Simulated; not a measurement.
ZnS under load (space group I-4m2), PBE with spin-orbit coupling, rigid bands run with an electronic-structure code. Condition of this run: uniaxial stress along [001] of 1 GPa (compression positive) (the target of the relaxation). Band gap 2.18 eV, N_c = 1.98e18 cm⁻³ and N_v = 1.89e19 cm⁻³ at 300 K, conductivity masses along x (a = (0.00, 2.70, 2.63) Å; b = (2.70, 0.00, 2.63) Å; c = (2.70, 2.70, 0.00) Å) of 0.190 mₑ (electrons) and 0.794 mₑ (holes). Take k_BT = 0.02585 eV.

**Question.** Find the intrinsic carrier density and the intrinsic Fermi level.

**Answer.** n_i = √(N_c N_v) exp(−E_g/2k_BT) = 6.12e18 × exp(−42.16) = 3.0e0 cm⁻³. The level lies (k_BT/2) ln(N_v/N_c) = 29 meV from mid-gap (positive towards the conduction band). Each 0.1 eV added to the gap lowers n_i by a factor of 6.9.

**Question.** What thermal injection velocity √(2k_BT/πm) limits a ballistic channel along the direction named?

**Answer.** 1.23e7 cm/s for electrons and 6.04e6 cm/s for holes, a ratio of √(m_h/m_e) = 2.04, for dilute carriers.

**Question.** What built-in voltage has an abrupt junction with N_A = 1e17 and N_D = 1e17 cm⁻³, all dopants ionised?

**Answer.** V_bi = E_g/e − (k_BT/e) ln(N_c N_v/(N_A N_D)) = 2.18 − 0.02585 × 8.23 = 1.97 V, for the computed gap.

Rigid bands with the computed gap; masses take one relaxation time for all states. Geometry: cell and atoms relaxed with PBEsol.
